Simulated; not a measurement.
Step 7 of a relaxation of a melt-quenched model of amorphous Si₂₄O₅₀Zr. It is a model cell: composition and starting density were chosen by hand, and all elements were melted together.

```
CELL_PARAMETERS angstrom
     11.19190    -0.17391    -0.60501
     -0.17391     9.95246    -0.10716
     -0.60501    -0.10716    10.15124
ATOMIC_POSITIONS crystal
  Si 0.51682 0.17283 0.25975
  Si 0.52088 0.78516 0.92589
  Si 0.13361 0.16331 0.49919
  Si 0.18099 0.43592 0.60732
  Si 0.36687 0.87202 0.68100
  Si 0.95443 0.05522 0.30071
  Si 0.87842 0.84871 0.50360
  Si 0.49678 0.26145 0.97970
  Si 0.75810 0.24277 0.94131
  Si 0.44200 0.33357 0.70381
  Si 0.11154 0.91666 0.62210
  Si 0.72624 0.71359 0.39025
  Si 0.69671 0.43408 0.71056
  Si 0.67869 0.41583 0.40460
  Si 0.40956 0.52974 0.03026
  Si 0.35570 0.72585 0.23490
  Si 0.15608 0.51166 0.89406
  Si 0.15051 0.77927 0.01448
  Si 0.77820 0.67699 0.87199
  Si 0.96973 0.56278 0.06772
  Si 0.57545 0.89229 0.21550
  Si 0.23255 0.70313 0.49371
  Si 0.86914 0.35196 0.21743
  Si 0.40788 0.11339 0.51278
  O  0.87609 0.71228 0.40255
  O  0.07769 0.07461 0.61193
  O  0.64604 0.72581 0.89314
  O  0.91435 0.20336 0.25329
  O  0.55508 0.44176 0.73795
  O  0.54242 0.88234 0.05673
  O  0.32575 0.41262 0.63693
  O  0.10297 0.32043 0.51489
  O  0.40981 0.58690 0.18135
  O  0.85063 0.12191 0.93467
  O  0.97831 0.84534 0.63496
  O  0.51491 0.42128 0.02532
  O  0.27538 0.15722 0.53320
  O  0.42909 0.65747 0.93757
  O  0.96674 0.47450 0.20040
  O  0.83439 0.59356 0.00040
  O  0.93255 0.95340 0.17349
  O  0.86112 0.81190 0.86480
  O  0.27982 0.67945 0.35208
  O  0.27247 0.79742 0.11678
  O  0.76491 0.58138 0.73789
  O  0.04368 0.70812 0.09339
  O  0.44968 0.18884 0.10898
  O  0.15356 0.57311 0.52850
  O  0.64525 0.57550 0.39386
  O  0.42338 0.96480 0.57115
  O  0.41958 0.12180 0.35599
  O  0.09541 0.09040 0.35539
  O  0.78549 0.33481 0.07650
  O  0.61882 0.18950 0.94636
  O  0.40846 0.25767 0.83880
  O  0.12729 0.44389 0.74839
  O  0.49230 0.22449 0.60238
  O  0.10622 0.92628 0.96497
  O  0.46366 0.88100 0.80986
  O  0.23440 0.91325 0.72665
  O  0.61144 0.04984 0.25677
  O  0.68468 0.79270 0.25434
  O  0.34612 0.72310 0.61065
  O  0.46193 0.83554 0.28899
  O  0.76698 0.33004 0.80975
  O  0.70332 0.38163 0.55976
  O  0.80247 0.39848 0.34197
  O  0.57716 0.31514 0.32179
  O  0.73275 0.82144 0.52114
  O  0.16753 0.67667 0.89002
  O  0.04081 0.46961 0.96972
  O  0.15217 0.83885 0.48940
  O  0.27933 0.45857 0.97522
  O  0.89048 0.98940 0.42250
  Zr 0.93444 0.95680 0.98145
```

Calculation: PBE, scalar-relativistic without spin-orbit coupling (plane waves to 420 eV, PAW). Sampling: the zone centre alone; Fermi-Dirac width 0.02 eV; no spin polarisation.

What forces act on the atoms?


```
atom     Fx     Fy     Fz
----  -----  -----  -----
Si1   -0.05   0.03   0.03
Si2    0.22  -0.03  -0.20
Si3    0.08   0.06  -0.01
Si4    0.03  -0.05  -0.01
Si5   -0.10   0.09   0.07
Si6   -0.08   0.02  -0.28
Si7   -0.02   0.01  -0.06
Si8    0.03   0.01   0.00
Si9   -0.06  -0.03   0.06
Si10  -0.07   0.08   0.05
Si11   0.16   0.01   0.12
Si12  -0.03   0.00  -0.04
Si13  -0.03  -0.03   0.02
Si14  -0.02  -0.14  -0.11
Si15   0.06  -0.05  -0.05
Si16   0.03   0.00   0.12
Si17  -0.07  -0.06   0.08
Si18   0.04   0.27   0.02
Si19  -0.25   0.10  -0.01
Si20   0.02  -0.09  -0.07
Si21   0.00   0.00   0.01
Si22   0.13   0.02  -0.08
Si23  -0.02  -0.23   0.14
Si24  -0.11   0.03  -0.15
O25   -0.06   0.07   0.10
O26    0.00   0.01  -0.01
O27   -0.17   0.01   0.15
O28   -0.17   0.07   0.06
O29    0.03   0.01   0.00
O30   -0.06  -0.03  -0.12
O31   -0.04  -0.02  -0.08
O32    0.01  -0.06   0.01
O33    0.05   0.03   0.00
O34   -0.02   0.09  -0.01
O35   -0.07  -0.02   0.00
O36   -0.10   0.07   0.00
O37    0.00  -0.04  -0.01
O38    0.17   0.11  -0.06
O39   -0.02  -0.03   0.04
O40    0.09   0.00   0.04
O41    0.02   0.10   0.12
O42   -0.11  -0.10  -0.02
O43   -0.13   0.05  -0.05
O44   -0.16  -0.04  -0.09
O45   -0.02   0.03   0.04
O46    0.07  -0.01   0.03
O47   -0.02   0.03  -0.04
O48    0.05   0.02  -0.04
O49    0.11   0.02   0.03
O50    0.02   0.00  -0.02
O51    0.03   0.01   0.09
O52    0.08   0.05   0.04
O53    0.06  -0.01   0.01
O54    0.08   0.04   0.01
O55    0.00  -0.01   0.00
O56    0.08   0.00   0.03
O57    0.05   0.02   0.00
O58    0.04  -0.23   0.06
O59    0.14  -0.26   0.23
O60    0.00  -0.02  -0.09
O61    0.02  -0.06  -0.02
O62    0.00  -0.07   0.03
O63   -0.06  -0.06  -0.10
O64   -0.06  -0.01  -0.01
O65   -0.01  -0.01  -0.02
O66    0.00   0.04  -0.02
O67   -0.02   0.13  -0.12
O68    0.13   0.06   0.05
O69    0.07  -0.03   0.00
O70   -0.03   0.05  -0.01
O71   -0.02   0.04  -0.01
O72    0.02  -0.04  -0.03
O73   -0.05   0.00   0.01
O74   -0.02  -0.09   0.08
Zr75   0.11   0.08   0.07
```
(forces in eV/Å)
